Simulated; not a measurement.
Start from ZrO$_{2}$ (space group P4_2/nmc, No. 137).

ZrO2 is taken in the tetragonal space group P4₂/nmc, origin choice 1 (No. 137), Pearson symbol tP6. Conventional cell: a = b = 3.6210 Å, c = 5.2829 Å, α = β = γ = 90.00°. Zr on 2a has 4 O at 2.077 Å and 4 O at 2.432 Å. O on 4d is surrounded by 2 Zr at 2.077 Å and 2 Zr at 2.432 Å (tetrahedral). (Neighbours: up to the widest gap in distance over summed covalent radii, below 1.35, at either atom; cation-cation and far metal-metal contacts left out.)

Level of theory: PBE, PAW, cutoff 420 eV, no spin-orbit coupling.

For the base:

| Item | Value |
|---|---|
| Volume per atom | 11.54 Å³ |
| Band gap | 4.04 eV |
| Smallest direct gap | 4.13 eV |
| Gap character | indirect, k = (0.222, 0.222, 0) in the run's primitive reciprocal basis → Γ |

Perturbation: cell and atoms relaxed at a pressure of 30 GPa.

### Question
What happens to the volume per atom?

### Answer
The volume per atom decreases by 1.42 Å³ to 10.12 Å³.

### Question
Predict the new band gap.

### Answer
The band gap drops by 0.12 eV, from 4.04 eV to 3.92 eV.

### Question
Estimate the effect on the smallest direct gap.

### Answer
The smallest direct gap shrinks by 0.07 eV (4.13 eV → 4.06 eV).

### Question
What does the calculation give for the gap character after the change?

### Answer
The gap character changes from indirect, k = (0.222, 0.222, 0) in the run's primitive reciprocal basis → Γ to indirect, M → Γ.

Load acts through the strain it causes; cell and atoms are relaxed under it. Stability against distortions was not tested. Competing high-pressure phases were not computed. This is not the structure that ZrO2 has at room temperature and ambient pressure.
